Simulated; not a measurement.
Consider Pd in the fcc (Cu type) structure (space group Fm-3m, No. 225; a = 3.9455 Å; relaxed with 0.1 eV smearing). Axes: x, y, z lie along the cube axes.

Computed with PBE (plane waves to 420 eV, PAW, no spin-orbit coupling).

Strains are applied to the cell and any free atomic positions relax.

One change was made to it. Results:

| quantity | base | after |
|---|---|---|
| energy relative to the base (free energy F) | 0 meV/atom | +0.6 meV/atom |
| shortest interatomic distance | 5.272 bohr | 5.272 bohr |

### Question
What was done to the base?
(A) isotropic strain +0.83 %
(B) uniaxial strain ε_xx = −3.21 %
(C) uniaxial strain ε_zz = +0.82 %
(D) uniaxial strain ε_zz = +3.76 %

### Answer
C, uniaxial strain ε_zz = +0.82 %. For comparison, the energy relative to the base in the other runs: uniaxial strain ε_xx = −3.21 % gives +11 meV/atom; isotropic strain +0.83 % gives +4.8 meV/atom; uniaxial strain ε_zz = +3.76 % gives +13 meV/atom.

Whether these cells are dynamically stable was not tested. All final runs are without spin polarisation. Pd lies near a magnetic instability that expansion can trigger; it was not tested.

The program is a quantum-chemistry and plane-wave code.
